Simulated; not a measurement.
## fcc Pd (0 0 1) on silicon (0 0 1) (film strained to the substrate, faces as cut)

A periodic stack without vacuum, fcc Pd (0 0 1) on silicon (0 0 1) (film strained to the substrate, faces as cut): substrate slab Si12, film Pd12, surface cells [[1, 0], [1, 1]] and [[0, -1], [2, 1]], film strained by -1.9 and -1.9 %, faces Si/Si and Pd/Pd as cut (like faces can put a slab off its formula).

The start was prepared with a machine-learned potential, and the result is one local minimum, with the in-plane cell held and forces under 0.04 eV/Å; the film can end far from its bulk form.

Computed with PBE (plane waves to 420 eV, PAW). Scalar-relativistic, without spin–orbit coupling; the runs are not spin-polarised; PBE gaps are too small against experiment. Its k-point mesh 8×8×1, Fermi–Dirac width 0.05 eV.

- interface area = 15.0 Å²
- period = 28.13 Å
- gaps between the outermost planes at the two interfaces = 1.40 and 1.40 Å
- Pd–Si contacts across the interfaces within 1.22 times the sum of covalent radii = 10, mean 2.46 Å
- hole barrier (PBE) = 0.19 eV
- electron barrier (PBE) = 0.42 eV

```yaml
crystal:
  lattice:
    - [3.86781, -0.00003, 0.04269]
    - [-0.00006, 3.86785, 0.02132]
    - [1.62089, 1.77540, 28.15704]
  atoms:
    - { symbol: Si, position: [0.01162, 0.09080, 0.07459] }
    - { symbol: Si, position: [0.53574, 0.11583, 0.02617] }
    - { symbol: Si, position: [0.46302, 0.54237, 0.17120] }
    - { symbol: Si, position: [0.98725, 0.56673, 0.12271] }
    - { symbol: Si, position: [0.91449, 0.99366, 0.26844] }
    - { symbol: Si, position: [0.43876, 0.01813, 0.21978] }
    - { symbol: Si, position: [0.36606, 0.44516, 0.36568] }
    - { symbol: Si, position: [0.89033, 0.46941, 0.31702] }
    - { symbol: Si, position: [0.81755, 0.89686, 0.46275] }
    - { symbol: Si, position: [0.34178, 0.92098, 0.41425] }
    - { symbol: Si, position: [0.26914, 0.34905, 0.55926] }
    - { symbol: Si, position: [0.79326, 0.37294, 0.51085] }
    - { symbol: Pd, position: [0.20696, 0.28715, 0.68359] }
    - { symbol: Pd, position: [0.70663, 0.78686, 0.68421] }
    - { symbol: Pd, position: [0.74424, 0.32428, 0.60908] }
    - { symbol: Pd, position: [0.24406, 0.82412, 0.60931] }
    - { symbol: Pd, position: [0.13415, 0.21433, 0.82934] }
    - { symbol: Pd, position: [0.63463, 0.71480, 0.82838] }
    - { symbol: Pd, position: [0.67072, 0.25100, 0.75608] }
    - { symbol: Pd, position: [0.17025, 0.75053, 0.75703] }
    - { symbol: Pd, position: [0.06064, 0.14068, 0.97634] }
    - { symbol: Pd, position: [0.56081, 0.64080, 0.97612] }
    - { symbol: Pd, position: [0.59793, 0.17803, 0.90183] }
    - { symbol: Pd, position: [0.09825, 0.67834, 0.90121] }
```
